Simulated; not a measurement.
Start from InSb in the zinc blende structure (space group F-43m, No. 216; a = 6.556 Å). Axes: x, y, z lie along the cube axes.

Level of theory: DFT with r2SCAN, PAW potentials and a 500 eV plane-wave cutoff, no SOC.

Before the change:

| Quantity | Value |
|---|---|
| Volume per atom | 35.23 Å³ |
| Valley order | Γ 0.02 eV; L along ⟨111⟩ 0.77 eV; a point along ⟨100⟩, about 0.8 Å⁻¹ from Γ 1.48 eV |

The change: biaxial strain +0.50 %, plane normal [001], relaxed out of plane (Cartesian); in-plane vectors clamped, the third vector and the atoms free.

Q: What happens to the volume per atom?

A: The volume per atom increases by 0.167 Å³, from 35.23 Å³ to 35.39 Å³.

Q: Estimate the effect on the valley order.

A: The valley order (the lowest conduction-band minima on the path, energy above the VBM, named in the base's zone) changes from Γ 0.02 eV; L along ⟨111⟩ 0.77 eV; a point along ⟨100⟩, about 0.8 Å⁻¹ from Γ 1.48 eV to Γ 0.04 eV; L along [1-1-1] 0.77 eV; a point along [001], about 0.8 Å⁻¹ from Γ 1.43 eV; a point along [100], about 0.8 Å⁻¹ from Γ 1.51 eV. The rise at Γ is not a widening of the ordinary gap: at this level of theory the strain brings the s-like level below the topmost p-like level, so the 0.04 eV separates an s-like filled level from a p-like empty one (an inverted order).

With Sb present, leaving out spin-orbit coupling can change the band edges. Stability against distortions was not tested. The final runs are not spin-polarised.
